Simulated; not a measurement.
For 1T (CdI2-type) MgBr₂, r²SCAN-D4 (plane waves, PAW) gives:

```
Property              Result
-------------------  -------
lattice constant a   3.835 Å
lattice parameter c  6.341 Å
```

Problem. What does HSE06-D3(BJ) (PAW) give for the same quantities?

Solution. 
- lattice constant a: 3.788 Å (decreases by 1.2 %)
- lattice parameter c: 6.148 Å (shrinks by 3.0 %)

Changes are worked out from the printed values.

Unless a cell is named, each level is at its own relaxed cell (r²SCAN-D4 26.93, HSE06-D3(BJ) 25.47 Å³/atom).

The program's density-functional and Hartree–Fock values are scalar-relativistic unless marked +SOC, with PAW data made under PBE.

The program is a quantum-chemistry and plane-wave code.
